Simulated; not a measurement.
Cell and atoms of amorphous Al$_{45}$O$_{72}$H$_{9}$:

```xyz
126
Lattice="10.8941 0.0000 0.0000 0.0000 10.8941 0.0000 0.0000 0.0000 10.8941" Properties=species:S:1:pos:R:3 pbc="T T T"
Al     6.6936     8.1291     5.2537
Al     4.3941     1.8212     2.3546
Al     3.6224     1.4572     5.5816
Al    10.3354     4.9595    10.5462
Al     8.2124     9.6250     9.2543
Al     9.3276     8.6953     6.7913
Al     1.7849     8.8150     7.4689
Al     2.6230     0.2306     9.5955
Al     5.3451    10.5667    10.6851
Al     4.6054     2.3011    10.1614
Al     5.6192     0.0441     7.9370
Al     0.3992     6.3105     7.5818
Al     9.8963     5.5022     2.7775
Al     1.6098     6.1163     4.5412
Al     6.9475     1.3530     1.3857
Al     2.5307     6.4831     9.9372
Al     7.7120     1.9446     9.3168
Al     6.5982     4.6076     8.4938
Al     0.2260     8.5732     2.7666
Al     7.3065     2.3941     4.0400
Al     8.4552     6.3525     8.7527
Al     8.6186    10.0659     1.3590
Al     6.9966     5.3241     3.6220
Al    10.5278     3.2022     7.7880
Al     2.7749     4.5575     6.5770
Al     1.8322     3.3921     9.2529
Al     4.4685     5.6811     4.5543
Al     4.4324     7.3566     7.3465
Al    10.2913     2.5168     4.8941
Al     9.3707     2.5476     1.8410
Al     0.5426     0.2104     1.2028
Al     4.3656     9.5122     5.3305
Al     3.2290     7.4183     2.1703
Al     9.0281     5.3119     5.9551
Al     1.6516     0.4950     4.0386
Al     5.5098     6.7764    10.4662
Al     7.4355     4.6143     0.5131
Al    10.5962     1.3476     9.9647
Al     3.1979    10.0435     2.2305
Al     8.3254     7.3199     1.0518
Al     6.1126     8.9096     2.2602
Al     1.9531     3.5582     3.5296
Al     8.4897     1.0385     6.8939
Al     0.6895     0.3472     6.9857
Al     4.3368     4.7289     1.3782
O      0.8230     2.2261     3.8914
O     10.1348     1.1200     5.9864
O     10.1916     5.4431     8.6814
O      4.2306     0.3894     1.2948
O      0.6207     4.9552     3.5629
O      8.6738    10.2782     7.5482
O      7.5517     3.7333     9.7258
O      3.4122     2.1173     3.8303
O      5.0809     5.0618     2.9587
O      8.8674     0.6337     9.9605
O      6.7666     3.8968     4.6437
O      6.4264     7.6781     0.8214
O      7.9732     8.7048     2.5853
O      8.3648     8.5567     5.2975
O      1.4865     7.4016     8.5778
O      0.2129     9.3763     6.7349
O      6.8248     1.3072     7.8548
O      9.0647     2.7084     3.6437
O      3.8473     2.9372     6.5763
O      1.4459     3.7301     7.5424
O      3.2907    10.3073     4.0858
O      5.7068     5.1255     0.2614
O      1.0004     0.0711    10.4124
O      0.9033     6.0721     0.0145
O      1.8825     8.5544     2.0351
O      6.3584     9.8624     9.2481
O      4.4508     0.6832     9.1480
O      1.5914     5.9777     6.3274
O      8.8017     5.6031     4.2367
O      2.8542     4.5302     4.7573
O      7.8503     5.2218     7.3127
O      5.0319     3.6527     8.8336
O      4.5043     2.9696     0.9770
O      7.6970     3.0437     1.3242
O     10.0198     4.2998     1.3709
O      9.9764     6.8253     6.4768
O      2.0826    10.4219     8.0668
O      0.0857     3.3821     9.7913
O      6.0690     1.6703     2.9393
O      6.2635     1.4802    10.5779
O      0.3738     1.5112     8.2931
O      8.9196     2.4479     7.9927
O      4.7842     0.1903     6.2587
O      2.8513     4.8270     9.4265
O      3.5340     6.4110     0.7123
O     10.1112     3.8652     6.0889
O      8.6958     5.9668    10.6010
O      5.6539     8.4819     6.6572
O      4.1260     7.2789     9.2027
O      7.7829     5.7046     2.0074
O      6.5565     6.3223     9.0397
O      8.6149     8.8950     0.0003
O      2.7669     2.0989     9.9317
O      4.2655     5.7421     6.5291
O      3.1575     6.8107     3.8367
O      0.4598     7.4992     4.2718
O      6.5839    10.3372     1.1824
O      3.2199     8.4697     6.4798
O      2.5508     4.2026     1.9357
O      0.4200    10.0333     4.0724
O     10.3674     9.8303     1.7218
O     10.6312     1.7414     0.8805
O     10.0819     7.1433     1.9571
O      8.5209     0.8170     1.9843
O      5.7823     9.1942     4.1365
O      1.8815     0.3896     2.2578
O      7.4973     1.1111     5.3068
O      8.7483     8.0455     8.4079
O      6.1340     6.5558     4.6463
O      3.6212     9.6772    10.4272
O      4.3796     8.7121     2.0404
O      1.9577     0.8695     5.8001
H      8.3052     8.6760     3.5408
H      0.5231     6.7277     0.6590
H      0.3246     9.6629     4.9786
H      1.8212     4.6783     1.4953
H      4.2218     4.2860     9.0118
H      3.7129     8.8652     9.8726
H      6.6332     0.6699     5.4437
H      4.4742     2.9368     7.3361
H     10.6312     7.3831     4.9472
```

Computed with PBE, scalar-relativistic without spin-orbit coupling (plane waves to 420 eV, PAW).

A CHGNet melt-quench gave the starting glass, which DFT then relaxed. O atoms were pushed apart under 1.9 Å during the dynamics, to hinder bonds among them. The hot cell started wider than the set density and was brought back towards it in steps. It is the lowest in DFT energy of 2 quenches. It is a model cell: composition and starting density were chosen by hand, and all elements were melted together. No dispersion term was used. A short ab initio anneal came between quench and relaxation. Its density started from a set value of 3.16 and ended at 3.05 g/cm³. The simulated quench (nominally 370 K/ps over its main leg) is rapid and tends to freeze in more defects than a deposited or slowly cooled glass has. Values belong to this one cell and scatter from quench to quench. The volume was free in the relaxation, at fixed shape. Stress components on the final sampling reach 1.7 GPa.

Bonds are counted up to Al-Al 2.66 Å, Al-O 2.24 Å, Al-H 1.82 Å, O-O 1.58 Å, O-H 1.24 Å, H-H 0.90 Å. Two cations that share two anions don't count as bonded, nor two that share one unless they lie closer than Al-Al 2.59 Å.

Question: Give the coordination numbers, mean bond lengths and angles.

Answer: 
```
Item                                                               Value
---------------------------------  -------------------------------------
Mean coordination of Al by anions  4.69 (16 with 4, 27 with 5, 2 with 6)
Mean coordination of O              3.06 (3 with 2, 62 with 3, 7 with 4)
Mean coordination of H                                   1.00 (9 with 1)
Mean Al-O bond                     1.862 Å (spread 0.083 Å, 211 counted)
Mean O-H bond                        0.995 Å (spread 0.020 Å, 9 counted)
Bond angle at Al                               mean 107.1°, spread 24.3°
Bond angle at O                                mean 115.4°, spread 15.4°
```

Question: List the pairs of like atoms that count as bonded by the rules above.

Answer: There are none by these rules.
